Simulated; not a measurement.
Take YN in the rock salt structure (space group Fm-3m, No. 225; a = 4.856 Å) as the base. Axes: x, y, z lie along the cube axes.

Now apply this change: strain tensor (xx, yy, zz, yz, xz, xy) = (−0.54, −1.53, −1.18, +0.25, +1.31, −1.12) %; the atoms relax in the strained cell.

Levels (PAW): PBEsol (420 eV, scalar-relativistic without spin-orbit coupling); r2SCAN (500 eV, no SOC).

The geometry is relaxed with PBEsol.

| Property | Result |
|---|---|
| PBEsol band gap | zero |
| PBEsol pressure | 6.0 GPa |
| PBEsol gap character | absent |

Question: How does going to r2SCAN change the band gap, pressure and gap character?

Answer: The band gap changes from zero to 0.38 eV; the pressure increases by 4.9 GPa, from 6.0 GPa to 10.9 GPa; the gap character goes from absent to indirect, Γ → V.

Single points use the geometry relaxed with PBEsol. Their cutoffs differ, which shifts pressures a little. The mesh was chosen for an insulator and is coarse for the gapless case. No phonon test of stability was made. The final runs are not spin-polarised. A zero or small gap of YN can be the functional's error rather than a property of the material. Labels are those of the standard path for the cell's own space group.
